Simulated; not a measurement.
MoSe₂ in the 2H-MoS2 type structure (space group P6_3/mmc, No. 194; layered, stacked along the Cartesian z axis)

```cif
data_Mo2Se4
_chemical_formula_sum 'Mo2 Se4'
_space_group_name_H-M_alt 'P 1'
_space_group_IT_number 1
_cell_length_a 3.22765
_cell_length_b 3.22765
_cell_length_c 12.34574
_cell_angle_alpha 90.000
_cell_angle_beta 90.000
_cell_angle_gamma 120.000
loop_
_space_group_symop_operation_xyz
  'x, y, z'
loop_
_atom_site_label
_atom_site_type_symbol
_atom_site_fract_x
_atom_site_fract_y
_atom_site_fract_z
_atom_site_occupancy
Mo1 Mo 0.33333 0.66667 0.25000 1
Mo2 Mo 0.66667 0.33333 0.75000 1
Se1 Se 0.33333 0.66667 0.61469 1
Se2 Se 0.66667 0.33333 0.11469 1
Se3 Se 0.66667 0.33333 0.38531 1
Se4 Se 0.33333 0.66667 0.88531 1
```

Method: PBEsol-D3(BJ), PAW, cutoff 420 eV, without spin-orbit coupling, earlier PAW set. Γ-centred 12×12×3 mesh, Fermi–Dirac width 0.05 eV.

The volume per atom is 18.56 Å³. The density is 7.57 g/cm³ and the band gap comes out as 0.54 eV, indirect, Γ → K–Γ (47 % along). The electron mass (principal values) is 0.39, 0.41, 0.58 mₑ and the hole mass (principal values) is 0.63, 0.63, 2.1 mₑ. The total energy is -5249.809 eV/atom (σ→0; compares only within this code and set-up).

Masses are band curvatures over ±0.01 Å⁻¹ around the edge. Stability against distortions was not tested.
